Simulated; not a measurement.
SnS, pressure series

Consider SnS in the GeS type structure (space group Pnma, No. 62).

```xyz
8
Lattice="11.1550 0.0000 0.0000 0.0000 3.9998 0.0000 0.0000 0.0000 4.2614" Properties=species:S:1:pos:R:3 pbc="T T T"
Sn     6.8983     2.9998     2.6072
Sn     9.8341     0.9999     0.4765
Sn     4.2566     0.9999     1.6542
Sn     1.3208     2.9998     3.7849
S      3.9363     2.9998     4.1560
S      1.6412     0.9999     2.0253
S      7.2187     0.9999     0.1054
S      9.5137     2.9998     2.2361
```

Cell and atoms are relaxed at each pressure.

Calculations: DFT with PBE-D3(BJ), PAW potentials and a 420 eV plane-wave cutoff, no spin-orbit coupling.

Computed cases, in order: pressure −2 GPa; pressure −1 GPa; 0 GPa (base); pressure 2.1 GPa; pressure 4.5 GPa; pressure 9 GPa; pressure 15 GPa; pressure 22.5 GPa; pressure 30 GPa.

### Question
Between which two neighbouring cases does the band gap open or close?

### Answer
Between pressure 4.5 GPa (0.13 eV) and pressure 9 GPa (zero). The whole series: pressure −2 GPa: 1.39 eV; pressure −1 GPa: 0.81 eV; 0 GPa (base): 0.70 eV; pressure 2.1 GPa: 0.45 eV; pressure 4.5 GPa: 0.13 eV; pressure 9 GPa: zero; pressure 15 GPa: zero; pressure 22.5 GPa: zero; pressure 30 GPa: zero.

The mesh was chosen for an insulator and is coarse for the gapless case. Load acts through the strain it causes; cell and atoms are relaxed under it. Stability against distortions was not tested. No other phases were tried under pressure. The final runs are not spin-polarised. Between 9 GPa and 15 GPa the structure gains symmetry, from Pnma to Cmcm (No. 63), and it stays Cmcm up to 30 GPa. Between −1 GPa and −2 GPa the cell expands abruptly (a from 11.27 to 12.12 Å, c from 4.34 to 4.69 Å), so the gap at −2 GPa belongs to a strongly stretched crystal. The D3 term's C6 switches between coordination references near this geometry, which can add small steps to energies. The zero or small gap of SnS under pressure 4.5 GPa, SnS under pressure 9 GPa, SnS under pressure 15 GPa and SnS under pressure 22.5 GPa can change with the level of theory.
